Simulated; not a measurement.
Consider the surface energy of the Ir(111) slab, the mean of its two faces. Reaction: 16 Ir (fcc) → cell A.

A: a slab of Ir (fcc, Fm-3m) cut along (111), 16 atoms, hexagonal cell of 2.74 Å (6.5 Å²), symmetry P-3m1 within 0.02 Å, 33.4 Å thick under 16 Å of vacuum, in-plane vectors held at the crystal's; planes from bottom to top: Ir × 16; all atoms within 0.5 Å of the crystal's sites, in a cell too small to show a reconstruction; spin state with PBE: run without spin.

The program with PAW potentials; structures come from PBE relaxations, nuclei static, no net charge. The program runs with its PAW set soft_1. Other levels take these structures. The lattices are those relaxed with PBE, so at other levels the solids can be strained, which adds to the spread. The PBE and r2SCAN runs included a dispersion term (D3(BJ) and D4), which is taken off here; the other levels were run without one. Space groups of crystals are read within 0.01 Å. Spin-orbit coupling is left out.

Measured surface energy, not of this face alone: 3.00 J/m² (average face, approximate extrapolation to 0 K; as tabulated in arXiv:mtrl-th/9602003). It is no value for one ideal face, so it sets the scale and ranks no level.

### Question
What do the levels (PBE, LDA, PBEsol, RPBE, r2SCAN) give beside the measured value?

### Answer
```csv
Method,computed (J/m²),computed less measured
PBE,2.30,-0.70
LDA,2.88,-0.12
PBEsol,2.71,-0.29
RPBE,2.07,-0.93
r2SCAN,2.56,-0.44
```

The levels shown span 0.81 J/m², from RPBE (2.07) to LDA (2.88).
